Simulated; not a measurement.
**InP: pressure −1 GPa**

Consider InP in the zinc blende structure (space group F-43m, No. 216; a = 5.960 Å).

Perturbation: a negative pressure, −1 GPa.

Method: PBE (PAW; 420 eV plane waves; no spin-orbit coupling), earlier PAW set. Settings: 10×10×10 k-points, 0.05 eV Fermi–Dirac smearing.

* **Density**: 4.49 g/cm³ (base 4.57 g/cm³)
* **Lattice parameter a**: 11.328 bohr (base 11.262 bohr)
* **Shortest interatomic distance**: 4.905 bohr (base 4.877 bohr)
* **Enthalpy H = E + PV relative to the base's energy**: -0.17 eV/atom
* **Band gap**: 0.34 eV (base 0.44 eV)
* **Gap character**: direct at Γ (base direct at Γ)
* **Mean gap deformation potential ΔEg/Δln V**: -5.5 eV
* **Electron mass**: 0.029 mₑ (at Γ) (base 0.037 mₑ (at Γ))
* **Hole mass (degenerate bands, along [100])**: 0.029, 0.47, 0.47 mₑ (at Γ) (base 0.037, 0.46, 0.46 mₑ (at Γ))
* **Valley order (the lowest conduction-band minima on the path, energy above the VBM, named in the base's zone)**: Γ 0.34 eV; L along ⟨111⟩ 1.34 eV; X along ⟨100⟩ 1.88 eV (base Γ 0.44 eV; L along ⟨111⟩ 1.38 eV; X along ⟨100⟩ 1.85 eV)

Load acts through the strain it causes; cell and atoms are relaxed under it. Masses are band curvatures over ±0.01 Å⁻¹ around the edge. Stability against distortions was not tested.
